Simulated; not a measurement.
Start of a relaxation of a bare Ni wire along [110], 19 atoms a period:

```xyz
19
Lattice="21.0000 0.0000 0.0000 0.0000 18.5000 0.0000 0.0000 0.0000 2.4890" Properties=species:S:1:pos:R:3 pbc="T T T"
Ni     5.5220     9.2500     0.0000
Ni     6.7665     7.4900     1.2445
Ni     6.7665    11.0100     1.2445
Ni     8.0110     5.7300     0.0000
Ni     8.0110     9.2500     0.0000
Ni     8.0110    12.7700     0.0000
Ni     9.2555     7.4900     1.2445
Ni     9.2555    11.0100     1.2445
Ni    10.5000     5.7300     0.0000
Ni    10.5000     9.2500     0.0000
Ni    10.5000    12.7700     0.0000
Ni    11.7445     7.4900     1.2445
Ni    11.7445    11.0100     1.2445
Ni    12.9890     5.7300     2.4890
Ni    12.9890     9.2500     2.4890
Ni    12.9890    12.7700     2.4890
Ni    14.2335     7.4900     1.2445
Ni    14.2335    11.0100     1.2445
Ni    15.4780     9.2500     2.4890
```
Starting moments (μB, in the order of the record's atoms Ni Ni Ni Ni Ni Ni Ni Ni Ni Ni Ni Ni Ni Ni Ni Ni Ni Ni Ni): 1.1 1.1 1.1 1.1 1.1 1.1 1.1 1.1 1.1 1.1 1.1 1.1 1.1 1.1 1.1 1.1 1.1 1.1 1.1.

Method: PBE (plane waves to 420 eV, PAW). Mesh 1×1×26. Collinear spin, started with parallel moments. It repeats along c; a and b span vacuum. An idealised model, cut from the bulk lattice. No Hubbard term is applied. Fermi–Dirac width 0.05 eV. Atoms and the period are free.

Q: What does it relax into, and how much energy is released?

A: The free energy falls by 0.387 eV a period.

```xyz
19
Lattice="21.0000 0.0000 0.0000 0.0000 18.5000 0.0000 0.0000 0.0000 2.4305" Properties=species:S:1:pos:R:3 pbc="T T T"
Ni     5.6727     9.2500     0.0000
Ni     6.8002     7.4608     1.2153
Ni     6.8002    11.0392     1.2153
Ni     8.0614     5.7802     0.0000
Ni     8.0349     9.2500     0.0000
Ni     8.0614    12.7198     0.0000
Ni     9.2756     7.4715     1.2153
Ni     9.2756    11.0285     1.2153
Ni    10.5000     5.7221     0.0000
Ni    10.5000     9.2500     0.0000
Ni    10.5000    12.7779     0.0000
Ni    11.7244     7.4715     1.2153
Ni    11.7244    11.0285     1.2153
Ni    12.9386     5.7802     2.4305
Ni    12.9651     9.2500     2.4305
Ni    12.9386    12.7198     2.4305
Ni    14.1998     7.4608     1.2153
Ni    14.1998    11.0392     1.2153
Ni    15.3273     9.2500     2.4305
```
